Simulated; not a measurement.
TiN: response to strain

The parent structure is TiN in the rock salt structure (space group Fm-3m, No. 225; relaxed with 0.1 eV smearing).

```xyz
2
Lattice="0.0000 2.1237 2.1237 2.1237 0.0000 2.1237 2.1237 2.1237 0.0000" Properties=species:S:1:pos:R:3 pbc="T T T"
N      0.0000     0.0000     0.0000
Ti     2.1237     2.1237     2.1237
```

Cartesian axes are those of the cell as printed.

Strains are applied to the cell and any free atomic positions relax; under stress the whole cell relaxes.

Calculations: PBE (PAW; 420 eV plane waves; no spin-orbit coupling), earlier PAW set.

Notes on the quantities. energy relative to the base: free energy F.

```csv
change,pressure,shortest interatomic distance,energy relative to the base
base,0.0 GPa,2.124 Å,0 meV/atom
isotropic strain −5.31 %,?,2.011 Å,?
isotropic strain −4.85 %,56.5 GPa,2.021 Å,+0.206 eV/atom
isotropic strain −4.26 %,47.6 GPa,2.033 Å,+155 meV/atom
isotropic strain −1.15 %,10.3 GPa,2.099 Å,+10 meV/atom
uniaxial strain ε_yy = +0.33 %,-0.9 GPa,2.124 Å,+0.2 meV/atom
uniaxial strain ε_zz = −4.01 %,13.5 GPa,2.039 Å,+33 meV/atom
tensor shear ε_xy = +1.78 %,0.1 GPa,2.124 Å,+6.3 meV/atom
tensor shear ε_xy = +2.74 %,0.2 GPa,2.124 Å,+15 meV/atom
"uniaxial stress, 2 GPa tension along z",–,2.122 Å,+0.2 meV/atom
```

Q: What belongs in the blanks?

A: 
- isotropic strain −5.31 %, pressure: 64.0 GPa
- isotropic strain −5.31 %, energy relative to the base: +0.250 eV/atom

Stability under load was not tested beyond the relaxation. All final runs are without spin polarisation. An odd electron count without spin: TiN.
